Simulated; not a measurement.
# A computed series for Mg2Ge: response to strain

Consider Mg2Ge in the anti-fluorite structure (space group Fm-3m, No. 225).

```
CELL_PARAMETERS angstrom
      0.00000     3.18199     3.18199
      3.18199     0.00000     3.18199
      3.18199     3.18199     0.00000
ATOMIC_POSITIONS crystal
  Ge 0.00000 0.00000 0.00000
  Mg 0.25000 0.25000 0.25000
  Mg 0.75000 0.75000 0.75000
```

Cartesian axes are those of the cell as printed.

Strains are applied to the cell and any free atomic positions relax; under biaxial strain the out-of-plane vector relaxes too; under stress the whole cell relaxes.

The values are results of PBEsol, no spin-orbit coupling, earlier PAW set, not measurements.

Notes on the quantities. energy relative to the base: free energy F.

```json
[
 {"change": "base", "volume per atom": "21.48 Å³", "energy relative to the base": "0 meV/atom", "band gap": "0.08 eV"},
 {"change": "biaxial strain +0.69 %, plane normal [001], relaxed out of plane", "volume per atom": "21.72 Å³", "energy relative to the base": "+0.8 meV/atom", "band gap": "zero"},
 {"change": "isotropic strain −3.12 %", "volume per atom": "19.53 Å³", "energy relative to the base": "+34 meV/atom", "band gap": "zero"},
 {"change": "isotropic strain −1.25 %", "volume per atom": "20.68 Å³", "energy relative to the base": "+5.1 meV/atom", "band gap": "zero"},
 {"change": "uniaxial strain ε_xx = −5.83 %", "volume per atom": "20.23 Å³", "energy relative to the base": "+28 meV/atom", "band gap": "zero"},
 {"change": "uniaxial strain ε_zz = +0.44 %", "volume per atom": "21.57 Å³", "energy relative to the base": "+0.1 meV/atom", "band gap": "0.08 eV"},
 {"change": "uniaxial stress, 1 GPa tension along z", "volume per atom": "21.62 Å³", "energy relative to the base": "+0.6 meV/atom", "band gap": "0.06 eV"},
 {"change": "uniaxial stress, 5 GPa tension along z", "volume per atom": "22.25 Å³", "energy relative to the base": "+17 meV/atom", "band gap": "zero"},
 {"change": "uniaxial stress, 8 GPa tension along x", "volume per atom": "…", "energy relative to the base": "…", "band gap": "zero"},
 {"change": "uniaxial stress, 3 GPa tension along z", "volume per atom": "21.91 Å³", "energy relative to the base": "+6.0 meV/atom", "band gap": "zero"}
]
```

**Question.** Complete the table.

**Answer.** 
- uniaxial stress, 8 GPa tension along x, volume per atom: 22.82 Å³
- uniaxial stress, 8 GPa tension along x, energy relative to the base: +48 meV/atom

Stability under load was not tested beyond the relaxation. The final runs are not spin-polarised. Gaps under 0.05 eV, about the width of the smearing, are given as zero. The zero or small gap of Mg2Ge can change with the level of theory.
